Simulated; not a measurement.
Starting structure for O on the 1x1 (0001) surface of hcp Co, ferromagnetic, one in a 1x1 cell, started at the site 'bridge Co-Co (span 2.5 Å)'.

```xyz
5
Lattice="2.4929 0.0000 0.0000 -1.2465 2.1589 0.0000 0.0000 0.0000 25.5000" Properties=species:S:1:pos:R:3 pbc="T T T"
Co     1.2465     0.7196     9.7630
Co     0.0000     1.4393    11.7164
Co     1.2465     0.7196    13.7836
Co     0.0000     1.4393    15.7370
O      0.6232     0.3598    17.2570
```

Calculation: PBE (plane waves to 420 eV, PAW).

Set-up: 5 atoms, 6.0 Å thick at the start under the adsorbate (thin: gaps and levels are the slab's own); mesh 14x14x1; 0.1 eV smearing; dipole correction on; 2 atoms held, the rest relaxed; symmetry of the start imposed; spin-polarised, no spin-orbit, no U, no dispersion correction. Held atoms (counted from 1): 1, 2.

Which atoms move most when this structure relaxes, how far, and what energy is gained?

the energy falls by 1.35 eV. At the end it is bonded to 3 Co. In PBE it is, or lies within 0.03 eV of, the lowest of the starts that converged. Moves over a fifth of the largest (Å, atoms counted from 1):

```csv
atom,Δx,Δy,Δz
O5,0.62,0.36,-0.32
```

Path of the relaxation:

| step | E − E_final (eV) | largest force component (eV/Å) |
|---|---|---|
| 1 | 1.351 | 3.212 |
| 2 | 1.107 | 2.738 |
| 3 | 1.092 | 3.620 |
| 4 | 0.663 | 1.282 |
| 6 | 0.196 | 2.355 |
| 7 | 0.015 | 0.630 |
| 8 | 0.002 | 0.114 |
| 9 | 0.000 | 0.015 |
